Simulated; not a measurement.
Consider a (001) superlattice of 11 double layers of GaAs and 5 of InAs (both in the zinc blende type), in-plane lattice that of GaAs; the cell holds Ga11As16In5.

Calculation: PBE (plane waves to 420 eV, PAW). Spin–orbit coupling is left out; PBE gaps are too small against experiment. Its k-point mesh 8×8×1, Fermi–Dirac width 0.01 eV.

Task: Predict its period and gap.

Result: period: 48.19 Å
in-plane lattice vector: 4.064 Å
strain of bulk InAs held on this lattice, in plane and along the normal: -7.10 %, then +7.24 %
PBE gap of the superlattice over the mesh and listed points off it: under 0.05 eV, a closing that PBE's small gaps can cause
